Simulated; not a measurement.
Lattice thermal conductivity (direction average) of SnO$_{2}$ (rutile, P4_2/mnm) from the linearised phonon Boltzmann equation (three-phonon plus isotope scattering), PBEsol; third-order constants from a 72-atom supercell out to 4.5 Å, harmonic mesh 4×4×6, k mesh 4×4×6, scattering mesh 11×11×17. Spin-orbit coupling is not included. Unless called populations, κ holds the coherence term between modes besides the Boltzmann populations.

```json
[
 {"T (K)": "200", "κ (W/m/K)": "?"},
 {"T (K)": "250", "κ (W/m/K)": "41.6"},
 {"T (K)": "300", "κ (W/m/K)": "33.5"},
 {"T (K)": "400", "κ (W/m/K)": "24.2"},
 {"T (K)": "500", "κ (W/m/K)": "19.0"},
 {"T (K)": "600", "κ (W/m/K)": "15.8"},
 {"T (K)": "800", "κ (W/m/K)": "11.8"},
 {"T (K)": "1000", "κ (W/m/K)": "9.50"}
]
```

Fit a power law y = A x^b to κ (y) against T (x) over the rows shown, predict the withheld row, and say how far to trust it.

With u = ln x and v = ln y, the means are 6.203 and 2.979, Σ(u−ū)(v−v̄) = -1.622 and Σ(u−ū)² = 1.525, so the slope is -1.06 and the intercept 9.577. The largest residual of the fit is 1.0. At x = 200 it predicts 51.5; the computed value is 54.7, so the extrapolation misses by -3.2 (-5.9 %). The form of the fit is imposed, not derived, and one withheld row is a single test of it.

Supercell, cutoff and meshes were set by a common rule and not converged for this crystal in particular.

No phase change or melting is allowed for: the numbers belong to this structure as given.
